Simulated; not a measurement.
```
CELL_PARAMETERS angstrom
     -2.74364     2.74364     3.90436
      2.74364    -2.74364     3.90436
      2.74364     2.74364    -3.90436
ATOMIC_POSITIONS crystal
  Sr 0.75000 0.25000 0.50000
  Sr 0.25000 0.75000 0.50000
  Ti 0.00000 0.00000 0.00000
  Ti 0.50000 0.50000 0.00000
  O  0.77461 0.27461 0.04923
  O  0.22539 0.72539 0.95077
  O  0.27461 0.22539 0.50000
  O  0.72539 0.77461 0.50000
  O  0.75000 0.75000 0.00000
  O  0.25000 0.25000 0.00000
```

These are PBEsol, rigid bands (plane waves, PAW, scalar-relativistic) values and carry that method's errors. Cell: cell and atoms relaxed with PBEsol.

**Question.** Predict the electron conductivity mass (n e² τ/σ) at 300 K, by direction if it differs.

**Answer.** 0.75 (x), 0.75 (y), 0.55 (z) mₑ.

**Question.** Predict the hole conductivity mass (n e² τ/σ) at 300 K, by direction if it differs.

**Answer.** 2.6 (x), 2.6 (y), 1.14 (z) mₑ.

**Question.** And the band gap?

**Answer.** 1.97 eV at this level; semilocal functionals usually fall short of the measured gap.

Rigid bands, one relaxation time for all states, no polarons. Spin-orbit coupling is left out; where it splits the top of the valence band it changes the hole mass and lowers the gap by about a third of the splitting.

SrTiO3 (I4/mcm) is not the form stable at room temperature and pressure; it is a metastable, high-pressure, high- or low-temperature or hypothetical form.
